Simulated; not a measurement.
A periodic model of amorphous Si16La2O35 on rock-salt TiN (001): Atoms 1 to 72 are the crystal's; the lateral cell is the crystal's, and c was relaxed. No test for moments was run.

```
La2Ti36N36O35Si16
1.0
    9.00904     0.00000     0.00000
    0.00000     9.00904     0.00000
    0.00000     0.00000    19.04137
N Ti Si La O
36 36 16 2 35
Direct
  0.15921   0.17048   0.00519
  0.15902   0.51072   0.02538
  0.15992   0.83726   0.02256
  0.49707   0.17614   0.02377
  0.49629   0.50937   0.02191
  0.49022   0.83015   0.00340
  0.82687   0.17654   0.02273
  0.82483   0.50874   0.02122
  0.82476   0.83608   0.02449
  0.99455   0.00691   0.13093
  0.99361   0.33860   0.13117
  0.99344   0.67340   0.13020
  0.32568   0.00582   0.13040
  0.32653   0.33878   0.12964
  0.32593   0.67391   0.13149
  0.65993   0.00600   0.12943
  0.66066   0.33981   0.13125
  0.65932   0.67343   0.13110
  0.15948   0.17107   0.24591
  0.15891   0.50552   0.24537
  0.15816   0.83903   0.24660
  0.49371   0.17148   0.24448
  0.49248   0.50438   0.24547
  0.49280   0.83928   0.24432
  0.82639   0.17043   0.24563
  0.82705   0.50425   0.24709
  0.82703   0.83898   0.24492
  0.99525   0.00522   0.37564
  0.99479   0.33892   0.35572
  0.99319   0.66958   0.35742
  0.32809   0.00326   0.35358
  0.32892   0.34247   0.35273
  0.32448   0.67118   0.35491
  0.65665   0.00371   0.35196
  0.65842   0.33668   0.35444
  0.65912   0.66774   0.35365
  0.98840   0.99450   0.01451
  0.97876   0.35021   0.02352
  0.99471   0.67417   0.01767
  0.32240   0.00663   0.02393
  0.34511   0.34918   0.01833
  0.31989   0.67038   0.02898
  0.67192   0.02253   0.01764
  0.65983   0.34120   0.02821
  0.66655   0.66581   0.02855
  0.16156   0.17210   0.13245
  0.15899   0.50493   0.13439
  0.15712   0.84089   0.13514
  0.49105   0.17128   0.13460
  0.49050   0.50576   0.13609
  0.49252   0.84256   0.13232
  0.82984   0.16961   0.13601
  0.82995   0.50815   0.13563
  0.82806   0.84155   0.13444
  0.99352   0.00824   0.24323
  0.99410   0.33361   0.24188
  0.98885   0.67202   0.24386
  0.32575   0.00586   0.24078
  0.32313   0.33543   0.24221
  0.32864   0.67597   0.24069
  0.65961   0.00057   0.24333
  0.66382   0.33709   0.24241
  0.65939   0.67378   0.24034
  0.16936   0.17751   0.36642
  0.15715   0.50531   0.34838
  0.16344   0.83520   0.34985
  0.49389   0.17030   0.34855
  0.49265   0.50523   0.34769
  0.49202   0.83915   0.36430
  0.82519   0.17782   0.35198
  0.82640   0.50277   0.35249
  0.81806   0.82577   0.35251
  0.88934   0.96487   0.46088
  0.23500   0.37437   0.65574
  0.80683   0.85001   0.71845
  0.49181   0.88482   0.54088
  0.50914   0.70483   0.77375
  0.69222   0.25996   0.50553
  0.67678   0.07863   0.63257
  0.45404   0.18718   0.73967
  0.16110   0.24755   0.91941
  0.01585   0.79202   0.58603
  0.33815   0.17791   0.52218
  0.31746   0.71146   0.64697
  0.99913   0.83819   0.86246
  0.50979   0.89101   0.91654
  0.66789   0.41641   0.80265
  0.26008   0.00968   0.83447
  0.98483   0.47366   0.81133
  0.85698   0.48235   0.61097
  0.00311   0.63647   0.54630
  0.98270   0.94068   0.53715
  0.15767   0.15673   0.84417
  0.73779   0.22634   0.59082
  0.65330   0.99526   0.91688
  0.79422   0.02362   0.69261
  0.17195   0.81231   0.62907
  0.21199   0.18979   0.46254
  0.32298   0.30656   0.72380
  0.99440   0.67567   0.90064
  0.50786   0.82747   0.46195
  0.27527   0.27324   0.58766
  0.52556   0.52875   0.78203
  0.64247   0.78097   0.72775
  0.80681   0.14144   0.46466
  0.89105   0.82215   0.79221
  0.51916   0.12565   0.66529
  0.35222   0.99060   0.90948
  0.16165   0.86213   0.82286
  0.31081   0.34766   0.91870
  0.35839   0.73839   0.72937
  0.06258   0.39380   0.67846
  0.58717   0.25122   0.78715
  0.38171   0.03736   0.77409
  0.35883   0.00646   0.54641
  0.29867   0.53614   0.63435
  0.64971   0.95515   0.57101
  0.74495   0.42826   0.49792
  0.97303   0.97531   0.91486
  0.89000   0.76478   0.65243
  0.51089   0.22667   0.49213
  0.00731   0.34410   0.91495
  0.45479   0.75138   0.59516
  0.50049   0.76999   0.85380
  0.78680   0.45451   0.73404
```

Computed with PBE, scalar-relativistic without spin-orbit coupling (plane waves to 420 eV, PAW).

The film was packed at random, melted and quenched on the CHGNet potential while the crystal's atoms were held, annealed with the faces free, and all was then relaxed with DFT. O and N atoms were pushed apart under 1.9 Å during the dynamics, to hinder bonds among them. The hot cell started wider than the set density and was brought back towards it in steps. It is the lowest in DFT energy of 8 quenches. It is a model cell: composition and starting density were chosen by hand. No dispersion term was used.

Bonds are counted up to N-N 1.70 Å, N-Ti 2.64 Å, N-Si 2.18 Å, N-La 3.06 Å, N-O 1.64 Å, Ti-Ti 3.12 Å, Ti-Si 2.78 Å, Ti-La 3.54 Å, Ti-O 2.49 Å, Si-Si 2.60 Å, Si-La 3.20 Å, Si-O 1.94 Å, La-La 3.96 Å, La-O 3.00 Å, O-O 1.58 Å. Two cations that share two anions don't count as bonded, nor two that share one unless they lie closer than Ti-Ti 3.04 Å, Ti-Si 2.71 Å, Ti-La 3.45 Å, Si-Si 2.38 Å, Si-La 3.11 Å, La-La 3.85 Å.

### Question
Which bonds join crystal and film, and how many per nm² of interface (two interfaces a cell)?

### Answer
Ti-O: 9 (5.5 per nm²), N-Si: 3 (1.8 per nm²), Ti-Si: 1 (0.6 per nm²).

### Question
Give the coordination and bond lengths of the film's atoms.

### Answer

```yaml
Mean coordination of Si by anions: 3.88 (2 with 3, 14 with 4); 2 close contacts or bonds to cations besides
Mean coordination of La by anions: 5.00 (1 with 4, 1 with 6); 1 close contacts or bonds to cations besides
Mean coordination of O: 2.23 (27 with 2, 8 with 3)
Mean Si-O bond: 1.641 Å (spread 0.035 Å, 59 counted)
Mean La-O bond: 2.462 Å (spread 0.147 Å, 10 counted)
Bond angle at Si: mean 108.8°, spread 10.2°
Bond angle at La: mean 101.8°, spread 30.9°
Bond angle at O: mean 127.4°, spread 20.8°
```

### Question
How many Si atoms have 0, 1, 2, 3 and 4 or more oxygen neighbours?

### Answer
2: 1, 3: 3, 4: 12.
